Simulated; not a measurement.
Consider the following.

```xyz
2
Lattice="-0.0072 2.1008 2.1109 2.1008 -0.0072 2.1109 2.0936 2.0936 0.0000" Properties=species:S:1:pos:R:3 pbc="T T T"
Mg     0.0000     0.0000     0.0000
O      2.0936     2.0936     2.1109
```

All values below come from PBEsol, rigid bands (plane waves, PAW, scalar-relativistic). Condition of this run: uniaxial stress along [110] of 2 GPa (compression positive) (the target of the relaxation). Geometry: cell and atoms relaxed with PBEsol, then loaded as said.

Q: Predict the hole conductivity mass (n e² τ/σ) at 300 K along [001], across the stress axis.

A: 2.2 mₑ. In the (001) plane the mass depends on direction: holes are lighter along the stress axis [110] and heavier along [1-10].

Q: Predict the electron conductivity mass (n e² τ/σ) at 300 K, by direction if it differs.

A: 0.35 mₑ.

Q: And the band gap?

A: 4.64 eV at this level; semilocal functionals usually fall short of the measured gap.

Rigid bands, one relaxation time for all states, no polarons. Spin-orbit coupling is left out.
